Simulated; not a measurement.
Start of a relaxation of zinc blende InSb, (001) cell, strained to GaSb (held in plane at the lattice of GaSb):

```
CELL_PARAMETERS angstrom
      4.39963     0.00000     0.00000
      0.00000     4.39963     0.00000
      0.00000     0.00000     6.89598
ATOMIC_POSITIONS crystal
  In 0.00000 0.00000 0.00000
  Sb 0.50000 0.00000 0.25000
  In 0.50000 0.50000 0.50000
  Sb 0.00000 0.50000 0.75000
```

Method: PBE (plane waves to 420 eV, PAW). Spin–orbit coupling is left out. Its k-point mesh 7×7×5, Fermi–Dirac width 0.01 eV.

Held fixed: cell quantities a, b, angles; free forces relaxed under 0.01 eV/Å.

What does it relax into, and how much energy is released?

The energy falls by 0.016 eV, and the end has space group I-4m2, which the start had and the run cannot lower.

```
CELL_PARAMETERS angstrom
      4.39963     0.00000     0.00000
      0.00000     4.39963     0.00000
      0.00000     0.00000     7.04753
ATOMIC_POSITIONS crystal
  In 0.00000 0.00000 0.00000
  Sb 0.50000 0.00000 0.25000
  In 0.50000 0.50000 0.50000
  Sb 0.00000 0.50000 0.75000
```
